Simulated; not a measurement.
The complex Al vacancy + Hf on the Al site in fcc Al (the Al site; Al 2.86 Å away) and its isolated parts, neutral cells.

Level of theory: PBE, PAW (plane waves to 420 eV). Set-up: 108-site cell; 4×4×4 shifted k-points; no spin–orbit coupling; energies good to tenths of an eV; the relaxation kept the symmetry of the starting site.

```json
[
 {"defect": "Al vacancy", "charge": "0", "E_f, elements as references (eV)": "0.58"},
 {"defect": "Hf on the Al site", "charge": "0", "E_f, elements as references (eV)": "-0.92"}
]
```

Question: Is the complex bound, and by how much?

Answer: The complex has E_f = -0.17 eV: 0.58 + -0.92 − (-0.17) = -0.17 eV, within the error of this cell, so no clear binding.
